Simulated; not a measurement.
Cubic perovskite RbCdF3 was calculated with LDA (PAW).

From the output:

```
Crystal: 5 atoms, lattice volume = 85.931 Å³
Basis set: ecut = 520 eV, 2325 PW (Γ), exchange–correlation on 72×72×72 points (8 copies of the dense FFT grid, shifted against one another)
Bands: 30, of which v1, the nominal top of the filled ones, is band 25 counted from 1 (24 counted from 0)
Symmetry: 48 space group operations
Space group: Pm-3m (ITA 221), of the structure as read, at distance tolerance 4.4e-5 Å
k-points: 35 of 512
Functional: x = slater, c = lda
SCF iter   1: F=—  HF=-13673.754911 eV  |F-HF|=—  |Δ(HF+E_count)|=         —  Δρ=1.84e-2  dr2=2.17e-1
SCF iter   2: F=—  HF=-13673.695818 eV  |F-HF|=—  |Δ(HF+E_count)|=   5.91e-2  Δρ=5.58e-3  dr2=9.04e-3
  ...
SCF iter   8: F=—  HF=-13673.692635 eV  |F-HF|=—  |Δ(HF+E_count)|=  9.46e-11  Δρ=8.98e-7  dr2=1.16e-9
SCF iter   9: F=-13673.692635 eV  HF=-13673.692635 eV  |F-HF|=7.28e-12  |Δ(HF+E_count)|=  1.42e-10  Δρ=1.59e-7  dr2=2.21e-11
SCF 1 converged in 9 iterations: F = -13673.692635 eV  dr2 = 2.21e-11
SCF converged after 9 iterations
Free energy (F): -13673.692635 eV
Internal energy: -13673.692635 eV  (E = F + TS)
E sigma→0 (E₀):  -13673.692635 eV
Fermi energy:    5.536707 eV
--- Stress (GPa, compression-positive) ---
       -3.792046       0.000000       0.000000
        0.000000      -3.792046       0.000000
        0.000000       0.000000      -3.792046
  P = ⅓ Tr σ = -3.7920 GPa (-37.920 kbar)
```

Q: Write an input file that produces this run.

A: One answer among several that fit: 
Input:
```yaml
crystal:
  lattice:
    - [4.4128229709, 0.0, 0.0]
    - [0.0, 4.4128229709, 0.0]
    - [0.0, 0.0, 4.4128229709]
  atoms:
    - { symbol: Rb, position: [0.0, 0.0, 0.0] }
    - { symbol: Cd, position: [0.5, 0.5, 0.5] }
    - { symbol: F, position: [0.5, 0.0, 0.5] }
    - { symbol: F, position: [0.0, 0.5, 0.5] }
    - { symbol: F, position: [0.5, 0.5, 0.0] }
basis:
  ecutwfc: 520
  ecutrho_ratio: 4
  xc_grid: 2
kpoints:
  mp_grid: { grid: [8, 8, 8] }
hamiltonian:
  xc: lda
  dispersion: none
  pseudopotentials: { kind: paw }
scf:
  occupations: { method: fermi_dirac, width: 0.01 }
  convergence: { dr2_threshold: 0.0000000005 }
output:
  forces: true
  stress: true
  eigenvalues: true
```

The cell is one volume of an energy–volume scan, off the minimum.

The PAW data were made under PBE.

Note: this is a single point with the atoms held on their cubic sites, so a distorted structure could lie lower in energy.

Computing time: around 5 core-seconds (rough).
